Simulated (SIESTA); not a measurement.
**Convergence study of the k-point mesh for BAs (R3m, 2 atoms in the cell)**

```
BAs
1.0
    0.00000     2.38283     2.38283
    2.38283     0.00000     2.38283
    2.38283     2.38283     0.00000
B As
1 1
Direct
  0.00606   0.00606   0.00606
  0.25000   0.25000   0.25000
```

Computed with GGA PBE, numerical atomic orbitals DZP, PseudoDojo PBE standard norm-conserving potentials (rewritten from UPF to PSML) run with SIESTA 5.4.2.

Base settings: XC.functional = GGA; XC.authors = PBE; potentials = PseudoDojo PBE standard; PAO.BasisSize = DZP; PAO.EnergyShift = 0.005 Ry; MeshCutoff = 400 Ry; kgrid.MonkhorstPack = 4 4 4; OccupationFunction = FD; ElectronicTemperature = 20 meV; MaxSCFIterations = 150.

The second cell is the first with its lattice scaled by 0.98.

Only quantities that move along the ladder and can be compared are tabulated.

Core times come from one kind of shared machine, to one figure; runs under 30 s give none.

The starting cell has typed, rounded lattice constants, without a prior relaxation at this level. Its lattice was rescaled by up to half a per cent. One atom was moved a little off its site on purpose. Values carry the incompleteness of an atom-centred basis. In the base run, with a pressure of about 8 GPa the cell is away from its equilibrium volume at this level.

Steps (kgrid.MonkhorstPack): 2 2 2; 3 3 3; 4 4 4; 5 5 5; 6 6 6; 7 7 7; 8 8 8; 9 9 9; 10 10 10; 11 11 11; 13 13 13; 14 14 14; 15 15 15; 17 17 17; 19 19 19; 21 21 21; 23 23 23.

Question: What is the coarsest kgrid.MonkhorstPack that holds the free energy within 1 meV/atom of the last step, with all finer ones?

Answer: 9 9 9, at about 0.1 of the last step's time; the step before is off by 1.2 meV/atom.

Question: What is the coarsest kgrid.MonkhorstPack that holds the energy of the compressed cell less the first within 1 meV/atom of the last step, with all finer ones?

Answer: 6 6 6, at about 0.1 of the last step's time; the step before is off by 1.1 meV/atom.

| kgrid.MonkhorstPack | free energy less the last step's (meV/atom) | energy of the compressed cell less the first (meV/atom) | pressure (GPa) | largest difference of a force vector from the last step's (eV/Å) | gap on the mesh (eV) | core time / last (rough) |
|---|---|---|---|---|---|---|
| 2 2 2 | 1441.21 | 131.97 | 20.54 | 0.363 | 1.336 | 0.10 |
| 3 3 3 | 322.79 | 78.86 | 10.82 | 0.100 | 1.247 | – |
| 4 4 4 | 87.69 | 67.17 | 8.44 | 0.038 | 1.415 | – |
| 5 5 5 | 26.54 | 66.35 | 8.39 | 0.015 | 1.212 | 0.1 |
| 6 6 6 | 9.22 | 65.70 | 8.23 | 0.005 | 1.272 | 0.1 |
| 7 7 7 | 3.29 | 65.23 | 8.14 | 0.002 | 1.250 | 0.1 |
| 8 8 8 | 1.20 | 65.21 | 8.15 | 0.001 | 1.215 | 0.1 |
| 9 9 9 | 0.48 | 65.21 | 8.15 | 0.000 | 1.273 | 0.1 |
| 10 10 10 | 0.20 | 65.19 | 8.15 | 0.000 | 1.216 | 0.1 |
| 11 11 11 | 0.08 | 65.20 | 8.15 | 0.000 | 1.224 | 0.2 |
| 13 13 13 | 0.02 | 65.20 | 8.15 | 0.000 | 1.212 | 0.2 |
| 14 14 14 | 0.01 | 65.20 | 8.15 | 0.000 | 1.231 | 0.3 |
| 15 15 15 | 0.00 | 65.20 | 8.15 | 0.000 | 1.216 | 0.4 |
| 17 17 17 | 0.00 | 65.20 | 8.15 | 0.000 | 1.226 | 0.4 |
| 19 19 19 | 0.00 | 65.20 | 8.15 | 0.000 | 1.220 | 0.6 |
| 21 21 21 | 0.00 | 65.20 | 8.15 | 0.000 | 1.213 | 0.8 |
| 23 23 23 | 0.00 | 65.20 | 8.15 | 0.000 | 1.213 | 1 |

The energy difference between the two cells stays within 1 meV/atom of the last step's from 6 6 6 on, the total only from 9 9 9 on: much of the error is common to both cells and cancels.

The gap on the mesh jumps up and down from mesh to mesh; it is no smooth measure of convergence.
